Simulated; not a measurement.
BaH2: pressure series

Take BaH₂ (space group P-3m1, No. 164) as the base.

```
BaH2
1.0
    3.86377     0.00000     0.00000
   -1.93189     3.34613     0.00000
    0.00000     0.00000     3.23931
Ba H
1 2
Direct
  0.00000   0.00000   0.00000
  0.33333   0.66667   0.44051
  0.66667   0.33333   0.55949
```

Cell and atoms are relaxed at each pressure.

All numbers come from plane-wave PAW DFT at the PBEsol-D3(BJ) level (unnamed code 420 eV), no SOC.

Computed cases, in order: P = −2 GPa; P = −1 GPa; 0 GPa (base); P = 0.3 GPa; P = 0.7 GPa; P = 1.5 GPa; P = 3 GPa; P = 5 GPa; P = 7.5 GPa; P = 10 GPa.

Between which two neighbouring cases does the space group change?

Between P = 3 GPa (P-3m1 (No. 164)) and P = 5 GPa (P6/mmm (No. 191)). The whole series: P = −2 GPa: P-3m1 (No. 164); P = −1 GPa: P-3m1 (No. 164); 0 GPa (base): P-3m1 (No. 164); P = 0.3 GPa: P-3m1 (No. 164); P = 0.7 GPa: P-3m1 (No. 164); P = 1.5 GPa: P-3m1 (No. 164); P = 3 GPa: P-3m1 (No. 164); P = 5 GPa: P6/mmm (No. 191); P = 7.5 GPa: P6/mmm (No. 191); P = 10 GPa: P6/mmm (No. 191).

Relaxations can't break the symmetry they start with, and stability was not tested. The change is gradual: the first H atom's height z rises from 0.441 at 0 GPa to 0.457 at 1.5 GPa and 0.479 at 3 GPa, and reaches 0.500 by 5 GPa, where both H atoms lie in one flat layer and the symmetry is higher. BaH2 in this structure type is a model phase that may not exist.
